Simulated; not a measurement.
**Response to strain and stress in InP**

The parent structure is InP in the zinc blende structure (space group F-43m, No. 216; a = 5.9595 Å). Axes: x, y, z lie along the cube axes.

Atoms relax in every strained cell; under biaxial strain the out-of-plane vector relaxes, under stress the whole cell.

Computed with PBE (plane waves to 420 eV, PAW, no spin-orbit coupling).

Base values:

| Property | Result |
|---|---|
| Pressure | 0.00 GPa |

Q: The aim is a pressure between 9.55 GPa and 10.57 GPa. Which of these changes reaches it?
(A) uniaxial strain ε_xx = +1.56 %
(B) isotropic strain −4.11 %
(C) biaxial strain −1.22 %, plane normal [001]
(D) isotropic strain +0.69 %

A: B, isotropic strain −4.11 %. It gives 10.03 GPa; uniaxial strain ε_xx = +1.56 % gives -0.89 GPa; biaxial strain −1.22 %, plane normal [001] gives 0.71 GPa; isotropic strain +0.69 % gives -1.17 GPa. Changes not listed may reach it too

Relaxations can't break the symmetry they start with, and stability was not tested. The cell may lie outside the range where this phase exists.

The program is a quantum-chemistry and plane-wave code.
